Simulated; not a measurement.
## A 2x2 cell of the 1x1 (111) surface of rock-salt TiN (cut with top plane N), relaxed from a rattled start

The numbers are results of PBE (plane waves to 420 eV, PAW), not measurements.

Model: 28-atom slab, 6.9 Å thick at the start (thin: gaps and levels are the slab's own), 5x5x1 mesh, Fermi-Dirac 0.1 eV, dipole correction, 12 atoms held, the rest relaxed; no symmetry held; no spin, no spin-orbit, no U.

- gap of the slab on its k-mesh = 1.08 eV
- highest filled level below the top vacuum level = 7.65 eV
- energy released by relaxation = 0.58 eV
- energy gained against the symmetric clean supercell = 0.000 eV
- cost = very roughly 7 core-minutes
